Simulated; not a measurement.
For YSi2 (P6/mmm, No. 191, 3 atoms in the cell; start COD 4344493; an idealised AlB2-type cell with every Si site filled, whereas the real hexagonal silicide has Si vacancies), LDA (plane waves, PAW) gives:

- equilibrium lattice constant a = 4.032 Å
- lattice parameter c = 3.866 Å
- bulk modulus = 95.2 GPa
- cohesive energy = 5.80 eV/atom

### Question
What does r²SCAN (PAW) give for the same quantities?

### Answer

- lattice constant a: 4.067 Å (grows by 0.9 %)
- lattice parameter c: 3.999 Å (rises by 3.4 %)
- bulk modulus: 89.4 GPa (falls by 6.1 %)
- cohesive energy: 5.03 eV/atom (falls by 0.77 eV/atom)

Changes are worked out from the printed values.

Unless a cell is named, each level is at its own relaxed cell (LDA 18.14, r²SCAN 19.10 Å³/atom).

The crystal itself was run without spin with LDA, r²SCAN; a magnetic state was not tried in these runs.

Caveats: the bulk modulus is −V dP/dV from two relaxed cells at ±2 % in volume (LDA, r²SCAN); the relaxation could not lower the start's symmetry, so the cell can be a saddle point above a distorted one (LDA, r²SCAN). The program's density-functional and Hartree–Fock values are scalar-relativistic unless marked +SOC, with PAW data made under PBE.
